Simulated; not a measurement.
**Si interstitial (3C silicon carbide host)**

The numbers are results of PBE, PAW (plane waves to 420 eV), not measurements. The supercell holds 64 host sites (2×2×2 repeats of the unit cell), with a 2×2×2 shifted k-point sampling for the final energies. Site at the start: void with 4C nearest. Finite-size correction: monopole term and site-potential alignment. Dielectric constants: PBE linear response of the host. Host gap at this level: 1.37 eV. Finite-size and sampling errors can reach tenths of an eV here. The semilocal functional narrows the gap, so deep levels can fall outside it. Spin–orbit coupling is left out. Each state is the lowest found from its start.

Formation energies E_f are given with the Fermi level at the valence-band maximum. Chemical conditions: C-rich (Δμ(Si) = -0.41 eV; only phases computed here count, gases as isolated molecules at 0 K); Si-rich (Δμ(Si) = 0.00 eV; only phases computed here count, gases as isolated molecules at 0 K). Reference phases: Si: silicon.

The name describes the start; the neighbours show where the added atom ended.

| charge | moment (μB) | largest move off a lattice site (Å) | neighbours of the added atom at the end (Å) | image correction with alignment (eV) | E_f, C-rich (eV) | E_f, Si-rich (eV) |
|---|---|---|---|---|---|---|
| +4 | not spin-polarised | 0.20 | C 1.84, C 1.84, C 1.84, C 1.84 | 4.24 | 4.82 | 4.42 |
| +2* | not spin-polarised | 0.20 | C 1.85, C 1.85, C 1.85, C 1.85 | – | – | – |
| +1* | 3.0 | 0.20 | C 1.85, C 1.85, C 1.85, C 1.85 | – | – | – |
| 0* | not spin-polarised | 0.20 | C 1.85, C 1.85, C 1.85, C 1.85 | – | – | – |

* At this level the carrier isn't localised at the defect: at charge +2 electrons occupy the conduction band; at charge +1 electrons occupy the conduction band; at charge 0 electrons occupy the conduction band. Such a state is shallow or no state of the defect, and this cell gives it no level.

Starting moments that weren't kept: charge +1 began with 1 μB and ended with 3.0.

Only the void with 4C nearest was tried as a starting site. Split interstitials weren't tried; they can be lower in energy at the less positive charges and can hold the electrons in localised levels, so the starred rows speak for this site only.

Flagged in the runs: a doubtful potential alignment.
